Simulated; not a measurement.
Base system: a 24-atom supercell of TaN in the rock salt structure (space group Fm-3m, No. 225) at its relaxed geometry.

```
CELL_PARAMETERS angstrom
      0.00000     4.37561     4.37561
      4.37561    -4.37561     4.37561
      4.37561     4.37561     0.00000
ATOMIC_POSITIONS crystal
  N  0.00000 0.00000 0.00000
  N  0.00000 0.00000 0.50000
  N  0.16667 0.33333 0.16667
  N  0.16667 0.33333 0.66667
  N  0.33333 0.66667 0.33333
  N  0.33333 0.66667 0.83333
  N  0.50000 0.00000 0.00000
  N  0.50000 0.00000 0.50000
  N  0.66667 0.33333 0.16667
  N  0.66667 0.33333 0.66667
  N  0.83333 0.66667 0.33333
  N  0.83333 0.66667 0.83333
  Ta 0.33333 0.16667 0.33333
  Ta 0.33333 0.16667 0.83333
  Ta 0.50000 0.50000 0.50000
  Ta 0.50000 0.50000 0.00000
  Ta 0.66667 0.83333 0.66667
  Ta 0.66667 0.83333 0.16667
  Ta 0.83333 0.16667 0.33333
  Ta 0.83333 0.16667 0.83333
  Ta 0.00000 0.50000 0.50000
  Ta 0.00000 0.50000 0.00000
  Ta 0.16667 0.83333 0.66667
  Ta 0.16667 0.83333 0.16667
```

The values are results of an electronic-structure code, PBEsol, PAW, cutoff 420 eV, no spin-orbit coupling, not measurements.

Before the change:

| Property | Value |
|---|---|
| Pressure | 0.0 GPa |

Now apply this change: a neutral N vacancy, atoms relaxed at fixed cell, starting from a slightly rattled geometry.

Q: Predict the new largest displacement of a host atom from its site in the perfect cell.

A: The largest displacement of a host atom from its site in the perfect cell comes out as 0.18 Å.

Q: Predict the new pressure.

A: The pressure goes from zero to -2.7 GPa.

In so small a cell the defect repeats every few ångströms: this is an ordered compound, not a dilute defect. A vacancy alone would leave the cell an inversion centre, but the rattled cell relaxed to space group P3m1, which has none. The displacement and pressure therefore include a spontaneous distortion of the lattice, while the base cell was kept in the ideal rock salt symmetry. The runs are not spin-polarised. This is not the structure that TaN has at room temperature and ambient pressure.
